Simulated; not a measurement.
Consider a 16-atom cell of (Al,In)As started in the zinc blende structure, site fractions Al 0.500, In 0.500, short-range order -0.17 in the first shell of the mixed sites (0 is random, a negative value favours unlike neighbours), space group Ima2 at the end, an ordered arrangement that its symmetry holds. Its start:

```yaml
crystal:
  lattice:
    - [0.00000, 5.95830, 5.95830]
    - [5.95958, -0.00084, 5.95914]
    - [5.95958, 5.95914, -0.00084]
  atoms:
    - { symbol: Al, position: [0.99958, 0.99491, 0.00593] }
    - { symbol: In, position: [0.00284, 0.99716, 0.49716] }
    - { symbol: Al, position: [0.99803, 0.50197, 0.00197] }
    - { symbol: In, position: [0.99981, 0.50512, 0.49527] }
    - { symbol: In, position: [0.49981, 0.99527, 0.00512] }
    - { symbol: In, position: [0.50284, 0.99716, 0.49716] }
    - { symbol: Al, position: [0.49803, 0.50197, 0.00197] }
    - { symbol: Al, position: [0.49958, 0.50593, 0.49491] }
    - { symbol: As, position: [0.11294, 0.13894, 0.11061] }
    - { symbol: As, position: [0.11764, 0.11921, 0.64551] }
    - { symbol: As, position: [0.13165, 0.63093, 0.10577] }
    - { symbol: As, position: [0.13752, 0.61061, 0.63894] }
    - { symbol: As, position: [0.63752, 0.13894, 0.11061] }
    - { symbol: As, position: [0.61764, 0.14551, 0.61921] }
    - { symbol: As, position: [0.63165, 0.60577, 0.13093] }
    - { symbol: As, position: [0.61294, 0.61061, 0.63894] }
```

The mixing enthalpy is taken against the end members in the zinc blende type, relaxed in the same cell and mesh.

Methods: PBE (plane waves to 420 eV, PAW); HSE06 (plane waves to 420 eV, PAW). Geometries and values that name no level are of the first. Spin–orbit coupling is left out; PBE gaps are too small against experiment. Its k-point mesh 4×4×4, Fermi–Dirac width 0.01 eV. HSE06 ran on meshes of its own (3×3×3); its edges and gaps are taken over the mesh and over extra points off it, mostly where PBE has its edges.

| end member | weight | volume per atom (Å³) | PBE gap (eV) |
|---|---|---|---|
| AlAs | 0.500 | 23.52 | 1.51 |
| InAs | 0.500 | 29.65 | 0.00 |

Problem. Predict the alloy's volume, bond lengths, mixing enthalpy and gap.

Solution. 
| Quantity | Result |
|---|---|
| volume per atom | 26.34 Å³ |
| Al–As bonds | 2.513 Å on average, from 2.464 to 2.542 (16) |
| As–In bonds | 2.644 Å on average, from 2.623 to 2.676 (16) |
| mixing enthalpy per site of the mixed sublattice | 43 meV |
| departure of the mean lattice parameter from Vegard's line | -0.2 % |
| PBE gap over the mesh and listed points off it | 0.47 eV |
| HSE06 gap (3×3×3 mesh) | 1.22 eV |
